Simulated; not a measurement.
Pb, response to strain

Take Pb in the fcc (Cu type) structure (space group Fm-3m, No. 225; a = 4.934 Å; relaxed with 0.1 eV smearing) as the base.

Strains are applied to the cell and any free atomic positions relax.

Level of theory: PBEsol (plane waves to 420 eV, PAW, no SOC).

Notes on the quantities. energy relative to the base: free energy F.

```json
[
 {"variant": "base", "pressure": "0.0 GPa", "energy relative to the base": "0 meV/atom", "shortest interatomic distance": "3.489 Å"},
 {"variant": "isotropic strain −3.00 %", "pressure": "5.4 GPa", "energy relative to the base": "+40 meV/atom", "shortest interatomic distance": "3.384 Å"},
 {"variant": "isotropic strain −2.50 %", "pressure": "4.3 GPa", "energy relative to the base": "+27 meV/atom", "shortest interatomic distance": "3.402 Å"},
 {"variant": "isotropic strain −2.00 %", "pressure": "3.3 GPa", "energy relative to the base": "+17 meV/atom", "shortest interatomic distance": "3.419 Å"},
 {"variant": "isotropic strain −1.50 %", "pressure": "2.4 GPa", "energy relative to the base": "+9.5 meV/atom", "shortest interatomic distance": "3.437 Å"},
 {"variant": "isotropic strain −0.50 %", "pressure": "0.7 GPa", "energy relative to the base": "+1.0 meV/atom", "shortest interatomic distance": "3.472 Å"},
 {"variant": "isotropic strain +0.50 %", "pressure": "-0.7 GPa", "energy relative to the base": "+1.0 meV/atom", "shortest interatomic distance": "3.506 Å"},
 {"variant": "isotropic strain +1.00 %", "pressure": "-1.3 GPa", "energy relative to the base": "+3.9 meV/atom", "shortest interatomic distance": "3.524 Å"},
 {"variant": "isotropic strain +1.50 %", "pressure": "-1.9 GPa", "energy relative to the base": "+8.5 meV/atom", "shortest interatomic distance": "3.541 Å"},
 {"variant": "isotropic strain +2.00 %", "pressure": "-2.4 GPa", "energy relative to the base": "+15 meV/atom", "shortest interatomic distance": "3.559 Å"}
]
```

No phonon test of stability was made.

The program is a code for electronic structure.
